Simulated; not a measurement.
A one-dimensional Os body, 11 atoms a period, off equilibrium:

```xyz
11
Lattice="14.0000 0.0000 0.0000 0.0000 14.0000 0.0000 0.0000 0.0000 9.2928" Properties=species:S:1:pos:R:3 pbc="T T T"
Os     8.3600     7.0000     0.0000
Os     6.0629     8.0491     0.8448
Os     6.7743     5.6260     1.6896
Os     8.1396     7.7505     2.5344
Os     5.6400     7.3911     3.3792
Os     7.5485     5.7373     4.2240
Os     7.5485     8.2627     5.0688
Os     5.6400     6.6089     5.9136
Os     8.1396     6.2495     6.7584
Os     6.7743     8.3740     7.6032
Os     6.0629     5.9509     8.4480
```

Level of theory: PBE (plane waves to 420 eV, PAW). Mesh 1×1×8. No spin polarisation, so a magnetic state wasn't tested. Isolated but for its images some 11 Å away. A hypothetical model. Values not marked SOC lack spin–orbit coupling. Fermi–Dirac width 0.05 eV.

What forces act on the atoms (eV/Å, in the order given)?


```tsv
atom	Fx	Fy	Fz
Os1	-3.083	0.000	0.000
Os2	2.019	-2.330	0.000
Os3	0.439	3.052	0.000
Os4	-2.594	-1.667	0.000
Os5	2.958	-0.868	0.000
Os6	-1.281	2.805	0.000
Os7	-1.281	-2.805	0.000
Os8	2.958	0.868	0.000
Os9	-2.594	1.667	0.000
Os10	0.439	-3.052	0.000
Os11	2.019	2.330	0.000
```
